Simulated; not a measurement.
Base system: BaAg₂GeS₄ (space group I-42m, No. 121; a = 6.7264 Å, c = 8.0504 Å). Axes: x, y, z lie along a, b, c of the conventional cell.

Level of theory: PBEsol, no spin-orbit coupling.

Modification: the cell is scaled by 0.9775 in all directions; the atoms relax in the strained cell.

**Question.** Predict the stress tensor and what it implies for the stiffness.

**Answer.** Stress of the strained cell less that of the base (GPa, compression positive):
```
   5.43    0.00    0.00
   0.00    5.43    0.00
   0.00    0.00    3.52
```

Then B = −ΔP/(ΔV/V₀) with ΔV/V₀ = -0.0660 gives secant stiffness values (nonlinear terms included at this strain): B (at held cell shape, above the free-shape value) ≈ 73 GPa.

As a check, the harmonic strain energy −½ V₀ Δσ:ε is 23 meV/atom; the computed energy rise is 21 meV/atom.

Stability against distortions was not tested.
